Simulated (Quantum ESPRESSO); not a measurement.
**A self-consistent single point of CaCu2P2 (I4/mmm, 5 atoms in the cell) with Quantum ESPRESSO**

Method: LDA (PZ), PSlibrary PAW (LDA) pseudopotentials (plane waves; Quantum ESPRESSO 7.5).

Input as run:

```fortran
&CONTROL
  calculation = 'scf'
  outdir = './tmp'
  pseudo_dir = './'
  tprnfor = .true.
  tstress = .true.
/
&SYSTEM
  ibrav = 7
  A = 4.0064900000
  C = 9.6729900000
  nat = 5
  ntyp = 3
  ecutwfc = 55
  ecutrho = 330
  occupations = 'smearing'
  smearing = 'gauss'
  degauss = 0.0073499
/
&ELECTRONS
  conv_thr = 1.0d-9
  mixing_beta = 0.7
/
ATOMIC_SPECIES
Ca    40.0780  Ca.pz-spn-kjpaw_psl.1.0.0.UPF
Cu    63.5460  Cu.pz-dn-kjpaw_psl.1.0.0.UPF
P     30.9738  P.pz-n-kjpaw_psl.1.0.0.UPF
ATOMIC_POSITIONS {crystal}
Ca    0.0000000000    0.0000000000    0.0000000000
Cu   -0.5000000000    0.2500000000    0.7500000000
Cu   -0.5000000000    0.7500000000    0.2500000000
P     0.0000000000    0.6187800000    0.6187800000
P     0.0000000000    0.3812200000    0.3812200000
K_POINTS {automatic}
9 9 9  0 0 0
```

Output (repeated stretches shortened):

```
     file Ca.pz-spn-kjpaw_psl.1.0.0.UPF: wavefunction(s)  3S renormalized
     file Cu.pz-dn-kjpaw_psl.1.0.0.UPF: wavefunction(s)  4S 3D renormalized
     file P.pz-n-kjpaw_psl.1.0.0.UPF: wavefunction(s)  3S 3P renormalized
     G-vector sticks info
     --------------------
     sticks:   dense  smooth     PW     G-vecs:    dense   smooth      PW
     Sum        1961    1299    393                53033    28867    4791

     bravais-lattice index     =            7
     lattice parameter (alat)  =       7.5712  a.u.
     unit-cell volume          =     523.9085 (a.u.)^3
     number of atoms/cell      =            5
     number of atomic types    =            3
     number of electrons       =        42.00
     number of Kohn-Sham states=           25
     kinetic-energy cutoff     =      55.0000  Ry
     charge density cutoff     =     330.0000  Ry
     scf convergence threshold =      1.0E-09
     mixing beta               =       0.7000
     number of iterations used =            8  plain     mixing
     Exchange-correlation= SLA  PZ   NOGX NOGC
                           (   1   1   0   0   0   0   0)

     crystal axes: (cart. coord. in units of alat)
               a(1) = (   0.500000  -0.500000   1.207165 )
               a(2) = (   0.500000   0.500000   1.207165 )
               a(3) = (  -0.500000  -0.500000   1.207165 )

     reciprocal axes: (cart. coord. in units 2 pi/alat)
               b(1) = (  1.000000 -1.000000  0.000000 )
               b(2) = (  0.000000  1.000000  0.414194 )
               b(3) = ( -1.000000  0.000000  0.414194 )

     ./Ca.pz-spn-kjpaw_psl.1.0.0.UPF
     Pseudo is Projector augmented-wave + core cor, Zval = 10.0
     Shape of augmentation charge: PSQ
     Using radial grid of 1169 points,  6 beta functions with:
     Q(r) pseudized with 0 coefficients

     ./Cu.pz-dn-kjpaw_psl.1.0.0.UPF
     Pseudo is Projector augmented-wave + core cor, Zval = 11.0
     Shape of augmentation charge: PSQ
     Using radial grid of 1199 points,  6 beta functions with:
     Q(r) pseudized with 0 coefficients

     ./P.pz-n-kjpaw_psl.1.0.0.UPF
     Pseudo is Projector augmented-wave + core cor, Zval =  5.0
     Shape of augmentation charge: PSQ
     Using radial grid of 1147 points,  6 beta functions with:
     Q(r) pseudized with 0 coefficients

     atomic species   valence    mass     pseudopotential
     Ca               10.00    40.07800     Ca( 1.00)
     Cu               11.00    63.54600     Cu( 1.00)
     P                 5.00    30.97380     P ( 1.00)

     16 Sym. Ops., with inversion, found

   Cartesian axes

     site n.     atom                  positions (alat units)
         1        Ca     tau(   1) = (   0.0000000   0.0000000   0.0000000  )
         2        Cu     tau(   2) = (  -0.5000000   0.0000000   0.6035826  )
         3        Cu     tau(   3) = (   0.0000000   0.5000000   0.6035826  )
         4        P      tau(   4) = (   0.0000000   0.0000000   1.4939393  )
         5        P      tau(   5) = (   0.0000000   0.0000000   0.9203910  )

     number of k points=    75  Gaussian smearing, width (Ry)=  0.0073
                       cart. coord. in units 2pi/alat
        k(    1) = (   0.0000000   0.0000000   0.0000000), wk =   0.0027435
        k(    2) = (  -0.1111111   0.0000000   0.0460215), wk =   0.0219479
        k(    3) = (  -0.2222222   0.0000000   0.0920430), wk =   0.0219479
   [... 72 lines left out ...]

     Dense  grid:    53033 G-vectors     FFT dimensions: (  64,  64,  64)

     Smooth grid:    28867 G-vectors     FFT dimensions: (  50,  50,  50)

     Initial potential from superposition of free atoms

     starting charge      41.9952, renormalised to      42.0000

     Self-consistent Calculation

     iteration #  1     ecut=    55.00 Ry     beta= 0.70
     Davidson diagonalization with overlap
     ethr =  1.00E-02,  avg # of iterations =  6.9

     Threshold (ethr) on eigenvalues was too large:
     Diagonalizing with lowered threshold

     Davidson diagonalization with overlap
     ethr =  5.08E-04,  avg # of iterations =  6.1

     total energy              =    -652.72079599 Ry
     estimated scf accuracy    <       0.28369237 Ry

     iteration #  2     ecut=    55.00 Ry     beta= 0.70
     Davidson diagonalization with overlap
     ethr =  6.75E-04,  avg # of iterations =  3.6

     total energy              =    -652.72786235 Ry
     estimated scf accuracy    <       1.52826108 Ry

     iteration #  3     ecut=    55.00 Ry     beta= 0.70
     Davidson diagonalization with overlap
     ethr =  6.75E-04,  avg # of iterations =  2.6

     total energy              =    -652.89450958 Ry
     estimated scf accuracy    <       0.03594850 Ry

   [... 6 blocks of this kind left out ...]

     iteration # 10     ecut=    55.00 Ry     beta= 0.70
     Davidson diagonalization with overlap
     ethr =  2.83E-10,  avg # of iterations =  8.4

     total energy              =    -652.91412345 Ry
     estimated scf accuracy    <       0.00000032 Ry

     iteration # 11     ecut=    55.00 Ry     beta= 0.70
     Davidson diagonalization with overlap
     ethr =  2.83E-10,  avg # of iterations =  2.5

     End of self-consistent calculation

          k = 0.0000 0.0000 0.0000 (  3605 PWs)   bands (ev):

   -29.6100 -10.9248 -10.8955 -10.8955  -2.5646   1.2031   3.5903   5.9422
     5.9422   6.5703   6.7405   7.0142   7.0142   7.5003   7.5270   7.7478
     8.2214   8.4834   8.4834  10.1099  10.1099  10.9374  13.1156  13.1782
    13.2613

          k =-0.1111 0.0000 0.0460 (  3608 PWs)   bands (ev):

   -29.6094 -10.9239 -10.9080 -10.8941  -2.4707   1.1163   3.7237   5.8383
     5.9360   6.6144   6.6944   6.9579   7.0347   7.4876   7.5224   7.7099
     7.9972   8.1722   8.7725   9.6183  10.0594  11.4634  13.0429  13.5738
    13.8397

   [... 73 blocks of this kind left out ...]

     the Fermi energy is    11.2663 ev

!    total energy              =    -652.91412350 Ry
     estimated scf accuracy    <          5.1E-10 Ry
     smearing contrib. (-TS)   =      -0.00052406 Ry
     internal energy E=F+TS    =    -652.91359944 Ry

     The total energy is F=E-TS. E is the sum of the following terms:
     one-electron contribution =    -111.30443035 Ry
     hartree contribution      =      97.47545754 Ry
     xc contribution           =    -108.70225382 Ry
     ewald contribution        =    -223.36344132 Ry
     one-center paw contrib.   =    -307.01893149 Ry

     convergence has been achieved in  11 iterations

     Forces acting on atoms (cartesian axes, Ry/au):

     atom    1 type  1   force =    -0.00000000    0.00000000    0.00000000
     atom    2 type  2   force =     0.00000000    0.00000000   -0.00000000
     atom    3 type  2   force =     0.00000000    0.00000000   -0.00000000
     atom    4 type  3   force =     0.00000000    0.00000000    0.01011878
     atom    5 type  3   force =    -0.00000000    0.00000000   -0.01011878

     Total force =     0.014310     Total SCF correction =     0.000021

          total   stress  (Ry/bohr**3)                   (kbar)     P=      -60.23
  -0.00043266  -0.00000000  -0.00000000          -63.65       -0.00       -0.00
  -0.00000000  -0.00043266   0.00000000           -0.00      -63.65        0.00
  -0.00000000   0.00000000  -0.00036305           -0.00        0.00      -53.41

   JOB DONE.
```

The run converged in 11 iterations.

The starting cell comes from a database of computed structures (which also holds hypothetical and non-ambient phases and stackings), without a prior relaxation at this level. Spin polarisation is off. With a pressure of about -6 GPa the cell is away from its equilibrium volume at this level. The run gives no clean gap (levels at the Fermi energy touch, overlap or are partly filled at this smearing), which alone does not show that the compound is a metal.

Cost on one core of a shared machine: roughly 2 min.
